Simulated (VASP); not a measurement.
# NbC: transverse stress against strain

NbC (rock salt, Fm-3m, 11.001 Å³/atom and stress up to 0.13 GPa in the relaxed cell, cube axes along x, y and z) under an equal strain ε along x and y, with z held. PBEsol in VASP (plane waves, PAW), 600 eV, 18×18×18 Γ-centred mesh, Methfessel-Paxton smearing 0.10 eV; ions are relaxed, or left where forces stay under 0.02 eV/Å, within the symmetry of each cell. Stress is positive for a compressed cell.

Here s stands for strain and y for stress zz.

```
strain (%)  stress zz (GPa)
----------  ---------------
-1.50                  3.96
-1.00                  2.59
-0.50                  1.23
0.00                  -0.13
0.50                  -1.49
1.00                  -2.83
1.50                  -4.14
3.00                      ?
```

### Question
Fit y against s with a straight line, and predict the withheld value at s = 3.00.

### Answer
Means: s 0, y -0.116. About the means, the sum of products is -18.930 and the sum of squares of s is 7.0000; the slope is their ratio. Least squares gives y = -0.116 - 2.7043·s. Residuals (row less fit): 0.020, 0.002, -0.006, -0.014, -0.022, -0.010, 0.032; standard error 0.021 (degrees of freedom: 5). The slope gives the elastic constant 2C12 = about 270 GPa. At the withheld row, y = -0.116 - 2.7043 × 3.0 = -8.229 GPa. The calculation gives -7.56 GPa, 0.669 GPa above the prediction (5.8 % of the range of y in the table). The row lies outside the fitted rows, so this is an extrapolation. From the scatter of the fitted rows alone, a prediction at this place has a standard error of 0.033 GPa, so the miss is 20.3 times that.

A polynomial of degree 2 through the 12 other runs of the series gives -7.88 there. In a metal these values are sensitive to mesh and smearing; energies are taken to zero smearing, stresses follow the free energy. The runs aren't spin-polarised. For NbC: the electron count is odd and the run is not spin-polarised, which forces a metal. Rows are the converged runs of the series near zero and its far end, less any whose ions stayed unrelaxed beside relaxed ones; series whose fitted rows scatter by over a few per cent of the range, as at a crossing or softening among them, aren't shown in this form. Most that stay on the fit to the last digits aren't either.
